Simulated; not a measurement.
Cl on the 1x1 (100) surface of rock-salt HfC (cut with top plane C + Hf), one in a 1x1 cell, energies for each (10.8 Å²). Energies are against ½ Cl2(g), without zero-point or thermal terms; each row is named by its start.

These are PBE (plane waves to 420 eV, PAW) values and carry that method's errors.

Set-up: 9 atoms, 7.0 Å thick at the start under the adsorbate (thin: gaps and levels are the slab's own); mesh 8x8x1; 0.1 eV smearing; dipole correction on; 4 atoms held, the rest relaxed; each run with such symmetry as its start has; no spin, no spin-orbit, no U, no dispersion correction.

A negative adsorption energy means that the adsorbate is more stable on the surface than in its reference. Heights count from the host atoms within 0.3 Å of the top one.

```json
[
 {"starting site": "top C", "E_ads (eV)": "?", "height (Å)": "2.08", "nearest host atom (Å)": "C 2.01", "bonded to": "C", "Δ work function (eV)": "0.28", "lateral drift (Å)": "0.0"},
 {"starting site": "top Hf", "E_ads (eV)": "-0.86", "height (Å)": "2.47", "nearest host atom (Å)": "Hf 2.36", "bonded to": "Hf", "Δ work function (eV)": "3.43", "lateral drift (Å)": "0.0"},
 {"starting site": "hollow C-C-Hf-Hf", "E_ads (eV)": "?", "height (Å)": "2.19", "nearest host atom (Å)": "Hf 2.63", "bonded to": "Hf", "Δ work function (eV)": "2.30", "lateral drift (Å)": "0.0"},
 {"starting site": "bridge C-Hf (span 2.3 Å)", "E_ads (eV)": "-0.86", "height (Å)": "2.47", "nearest host atom (Å)": "Hf 2.36", "bonded to": "Hf", "Δ work function (eV)": "3.42", "lateral drift (Å)": "1.2"}
]
```

Task: What belongs in the gaps?

Result: 
- top C, E_ads (eV): -0.11
- hollow C-C-Hf-Hf, E_ads (eV): -0.94
